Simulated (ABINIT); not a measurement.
## σxx against uniaxial strain in rock-salt SrO (space group 225): C11 (ABINIT, PBEsol)

```yaml
crystal:
  lattice:
    - [0.00000, 2.55957, 2.55957]
    - [2.52117, 0.00000, 2.55957]
    - [2.52117, 2.55957, 0.00000]
  atoms:
    - { symbol: Sr, position: [0.00000, 0.00000, 0.00000] }
    - { symbol: O, position: [0.50000, 0.50000, 0.50000] }
```

Level of theory: PBEsol, norm-conserving pseudopotentials (PseudoDojo nc-sr-04 PBEsol standard) (plane waves; ABINIT 10.0.3). Settings: pseudos = [Sr.upf, O.upf]; ecut = 1497 eV; ixc = -116133; occopt = 3; tsmear = 0.00036749 Ha; ngkpt = 12 12 12; nshiftk = 1; shiftk = 0 0 0; potentials = PseudoDojo nc-sr-04 PBEsol standard; nband = 13; kptopt = 1; nstep = 100; tolvrs = 1e-12. The cell above is the first row's. The rows stretch one cube axis (x) by the strain ε and hold the other two. Stress is positive in tension. In all rows fractional positions and the k mesh are held.

```csv
ε (%),σxx (GPa)
-1.5,?
-1.0,-1.96
-0.5,-0.95
0.0,0.00
0.5,0.90
1.0,1.73
1.5,2.51
2.0,3.24
```

Taking a parabola for σxx over the 7 complete rows: Least squares gives σxx = 0.001 + 1.8460·ε - 0.1138·ε². Residuals (row less fit): -0.001, 0.000, -0.001, 0.004, -0.003, -0.004, 0.002; standard error 0.004 (degrees of freedom: 4). The slope at ε = 0, 1.8460 GPa per cent, gives C11 ≈ 100 × 1.8460 = 185 GPa, for the static lattice.

Q: Estimate the missing σxx (ε = -1.5); what did the run itself give?

A: σxx = 0.001 + 1.8460 × (-1.5) - 0.1138 × (-1.5)² = -3.024 GPa. The calculation gives -3.05 GPa, 0.026 GPa below the prediction (0.4 % of the range of σxx in the table). The row lies outside the fitted rows, so this is an extrapolation. From the scatter of the fitted rows alone, a prediction at this place has a standard error of 0.007 GPa, so the miss is 3.9 times that.

Carrying the step between the two nearest rows on in a straight line would have given -2.97, off by 0.08; series whose last step already gives the withheld value aren't shown. The reference cell has the volume at which an earlier scan in this program and functional put its minimum by a fit. The runs keep the symmetry of the cell, so they don't test it for distortions. The unstrained cell stands at a pressure of 0.00 GPa, and the constants belong to that pressure. By symmetry this strain leaves no force on the atoms; the largest in the rows is 0.000 eV/Å. Cutoffs and mesh are single choices, not tested for convergence of this quantity. Series with a scatter that would blur these digits, or in which a gap closes, are not shown. Strain series were run only where this level's volume lies within 10 % of a first guess from the measured size.

Terms beyond the fitted order, or numerical noise in single rows, can give a miss of this size; the table doesn't tell which.
